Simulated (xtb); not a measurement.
xtb 6.7.1, GFN1-xTB: Ni(acac)2(dme), charge 0, multiplicity 3, 45 atoms. The geometry is a generated start, not checked to be a minimum at this level.

| Quantity | Result |
|---|---|
| run flags | --grad |
| method | GFN1-xTB |
| --acc | 1 (default) |
| --etemp (K) | 300 (default) |
| basis functions | 138 |
| valence electrons | 126 |

Charge 0 and multiplicity 3 are set for this test and not shown to be the ground state. GFN-xTB has no spin term: --uhf 2 sets the occupations alone.

One run each on 1 thread. Values of broydamp tried: 0.02, 0.05, 0.1, 0.2, 0.4 (default), 0.6, 0.8, 1.

Question: Predict the course of the SCC iterations along this series.

Answer: Fewest SCC iterations: 0.2 with 14. The count rises to 47 at 0.02. All converge to one solution.

| broydamp | SCC iterations | end |
|---|---|---|
| 0.02 | 47 | same solution |
| 0.05 | 34 | same solution |
| 0.1 | 18 | same solution |
| 0.2 | 14 | same solution |
| 0.4 (default) | 16 | same solution |
| 0.6 | 22 | same solution |
| 0.8 | 25 | same solution |
| 1 | 25 | same solution |
